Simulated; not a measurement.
## (MgS)4/(MgSe)4 wurtzite (10-10) superlattice on MgSe (MgS and MgSe held in this type, which need not be the stable form)

A (10-10) superlattice of 4 layers of MgS and 4 of MgSe (both in the wurtzite type), in-plane lattice that of MgSe; the cell holds Mg16S8Se8 (MgS and MgSe held in this type, which need not be the stable form). Offsets are the edge of MgSe less that of MgS.

Levels used, each named beside its values: PBE (plane waves to 420 eV, PAW); HSE06 (plane waves to 420 eV, PAW). Geometries and values that name no level are of the first. No spin–orbit coupling; PBE gaps are too small against experiment. Its k-point mesh 6×4×1, Fermi–Dirac width 0.01 eV. HSE06 ran on meshes of its own (5×3×3); its edges and gaps are taken over the mesh and over extra points off it, mostly where PBE has its edges.

The period comes out as 28.08 Å and the in-plane lattice vector is 4.258 Å. The strain of bulk MgS held on this lattice, in plane and along the normal is +5.01 and +5.72 %, then -5.01 %. The PBE gap of the superlattice over the mesh and listed points off it comes out as 2.58 eV and the valence offset, MgSe less MgS (PBE) comes out as +0.31 eV. The valence offset, MgSe less MgS (HSE06 edges on the PBE line-up) is +0.38 eV.

```xyz
32
Lattice="4.2575 0.0000 0.0000 0.0000 6.8643 0.0000 0.0000 0.0000 28.0836" Properties=species:S:1:pos:R:3 pbc="T T T"
Mg     0.0000     0.0623     0.0681
S      0.0000     2.5961     0.0837
Mg     2.1288     3.4910     1.1107
S      2.1288     6.0345     1.0761
Mg     2.1288     0.0547     3.3883
S      2.1288     2.6057     3.4315
Mg     0.0000     3.4874     4.4566
S      0.0000     6.0369     4.4065
Mg     0.0000     0.0553     6.7237
S      0.0000     2.6048     6.7738
Mg     2.1288     3.4869     7.7920
S      2.1288     6.0379     7.7488
Mg     2.1288     0.0589    10.0696
S      2.1288     2.6023    10.1041
Mg     0.0000     3.4944    11.1122
S      0.0000     6.0283    11.0966
Mg     0.0000    -0.0596    13.4518
Se     0.0000     2.5527    13.5284
Mg     2.1288     3.3818    14.7461
Se     2.1288     5.9861    14.6926
Mg     2.1288    -0.0477    17.1559
Se     2.1288     2.5519    17.1998
Mg     0.0000     3.3852    18.4215
Se     0.0000     5.9857    18.3846
Mg     0.0000    -0.0469    20.8425
Se     0.0000     2.5535    20.8793
Mg     2.1288     3.3844    22.1080
Se     2.1288     5.9841    22.0641
Mg     2.1288    -0.0503    24.5178
Se     2.1288     2.5539    24.5714
Mg     0.0000     3.3726    25.8121
Se     0.0000     5.9848    25.7355
```
